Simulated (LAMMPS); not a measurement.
Impacts of Si atoms on a fresh (001) slab of C (diamond structure) at 300 K, 7° from the normal (azimuth 22°), up to 40 at each energy; slab depth and time followed grow with the energy.

Level of theory: classical MD, pair style tersoff/zbl, file SiC.tersoff.zbl, run in LAMMPS.

```
energy (eV)  mean depth of stopped ions  reflected          sputter yield  vacant sites below 4 Å
-----------  --------------------------  ---------  ---------------------  ----------------------
20                       -1.13 ± 0.03 Å    0 of 40            0 atoms/ion                       0
50                       -0.50 ± 0.08 Å    0 of 40            0 atoms/ion                       0
100                         0.4 ± 0.2 Å    0 of 40  0.05 ± 0.03 atoms/ion                       0
200                         1.9 ± 0.2 Å    0 of 28  0.11 ± 0.06 atoms/ion             0.04 ± 0.04
300                         3.1 ± 0.3 Å    0 of 25  0.08 ± 0.06 atoms/ion               0.3 ± 0.1
500                         5.5 ± 0.3 Å    0 of 18    0.3 ± 0.1 atoms/ion               0.9 ± 0.2
750                         7.6 ± 0.6 Å    0 of 12    0.2 ± 0.1 atoms/ion               2.5 ± 0.4
1000                       11.5 ± 0.7 Å     0 of 9            0 atoms/ion               4.2 ± 0.4
```

Caution: no electronic stopping, which lengthens ranges.

Caution: depths under zero lie above the old surface, and vacant sites are counted only deeper than 4 Å under it, after a short relaxation, so damage nearer the surface is left out.

Caution: the (001) face starts bulk-cut, without dimer rows.

Errors shown are sampling errors alone. A 0 without an error means that no event was seen in the impacts run: at 1000 eV these are only 9, too few to show that sputtering stops.
